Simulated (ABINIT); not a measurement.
Input and output of a self-consistent single point for the (100) slab of LiI (cut from a parent of space group no. 225; 4 atoms in the cell) (ABINIT).

Method: PBE, PAW (JTH v2.0 PBE PAW) (plane waves; ABINIT).

The change in words: vacuum of 5 angstrom (first run: 14 Å). Reference geometry:
```xyz
4
Lattice="4.2781 0.0000 0.0000 -4.2781 4.2781 0.0000 0.0000 0.0000 17.0250" Properties=species:S:1:pos:R:3 pbc="T T T"
I      0.0000     0.0000     7.0000
I     -2.1390     2.1390    10.0250
Li     0.0000     0.0000    10.0250
Li    -2.1390     2.1390     7.0000
```

Reference input (self-consistent single point, DFT, PBE, plane waves, PAW (JTH v2.0 PBE PAW)): pseudos = [I.GGA_PBE-JTH.xml, Li.GGA_PBE-JTH.xml]; ecut = 20 Ha; pawecutdg = 40 Ha; occopt = 3; tsmear = 0.05 eV; ngkpt = 4 4 1; nshiftk = 1; shiftk = 0 0 0; potentials = JTH v2.0 PBE PAW; nband = 15; kptopt = 1; nstep = 100. This run's input differs from it in these lines:

```diff
@@ -3,3 +3,3 @@
 pseudos "I.GGA_PBE-JTH.xml, Li.GGA_PBE-JTH.xml"
-acell 8.0843749728 11.4330327298 32.1726118382
+acell 8.0843749728 11.4330327298 15.1650597090
 rprim
@@ -13,6 +13,6 @@
 xred
-         0.0000000000    0.0000000000    0.4111600000
-         0.0000000000    0.5000000000    0.5888400000
-         0.0000000000    0.0000000000    0.5888400000
-         0.0000000000    0.5000000000    0.4111600000
+         0.0000000000    0.0000000000    0.3115260000
+         1.0000000000    0.5000000000    0.6884740000
+         0.0000000000    0.0000000000    0.6884740000
+         1.0000000000    0.5000000000    0.3115260000
 ecut 20
```

The program printed (abridged):

```
--- !BeginCycle
solver: {iscf: 17, nstep: 100, nline: 4, wfoptalg: 10, }
tolerances: {tolvrs: 1.00E-08, }
...

     iter   Etot(hartree)      deltaE(h)  residm     nres2
 ETOT  1  -38.440874676449    -3.844E+01 6.930E-01 1.782E+00
 ETOT  2  -38.542433196583    -1.016E-01 5.819E-03 4.107E-01
 ETOT  3  -38.540711819684     1.721E-03 3.144E-04 1.707E-01
 ETOT  4  -38.540449928982     2.619E-04 5.206E-04 1.776E-02
 ETOT  5  -38.540641207818    -1.913E-04 7.009E-05 4.008E-03
   [... 2 lines left out ...]
 ETOT  8  -38.540744847111    -1.907E-06 6.162E-05 9.023E-06
 ETOT  9  -38.540744970688    -1.236E-07 3.245E-05 1.038E-06
 ETOT 10  -38.540744982998    -1.231E-08 3.871E-05 8.855E-08
 ETOT 11  -38.540744984301    -1.303E-09 1.955E-05 9.152E-09
 At SCF step   11       nres2   =  9.15E-09 < tolvrs=  1.00E-08 =>converged.

 Cartesian components of stress tensor (hartree/bohr^3)
  sigma(1 1)=  4.44076143E-05  sigma(3 2)=  0.00000000E+00
  sigma(2 2)=  4.44076142E-05  sigma(3 1)=  0.00000000E+00
  sigma(3 3)=  3.76685501E-05  sigma(2 1)=  5.57819480E-14

 ----iterations are completed or convergence reached----

 reduced coordinates (array xred) for    4 atoms
       0.000000000000      0.000000000000      0.311526000000
       1.000000000000      0.500000000000      0.688474000000
       0.000000000000      0.000000000000      0.688474000000
       1.000000000000      0.500000000000      0.311526000000
 cartesian forces (eV/Angstrom) at end:
    1     -0.00000000000000    -0.00000000000000    -0.17061482343605
   [... lines left out ...]
 Fermi (or HOMO) energy (hartree) =  -0.10556   Average Vxc (hartree)=  -0.24816
   [... lines left out ...]
'-kT*entropy'       :  1.56799115441595E-15
total_energy        : -3.85406690525547E+01
total_energy_eV     : -1.04874493981029E+03
...

-Cartesian components of stress tensor (GPa)         [Pressure= -1.2404E+00 GPa]
- sigma(1 1)=  1.30651690E+00  sigma(3 2)=  0.00000000E+00
- sigma(2 2)=  1.30651690E+00  sigma(3 1)=  0.00000000E+00
- sigma(3 3)=  1.10824682E+00  sigma(2 1)=  1.64116129E-09

 Calculation completed.
```

The run converged in 11 iterations. 

The starting cell has typed, rounded lattice constants, without a prior relaxation at this level. The slab is cut from that crystal, and its faces are unrelaxed. Its lattice was rescaled by up to half a per cent. Spin polarisation is off, though cut faces can carry moments; a gap of a slab can lie between surface states.

These are the values that this program gave, and no reference: the one-centre exchange-correlation terms come from a truncated expansion.
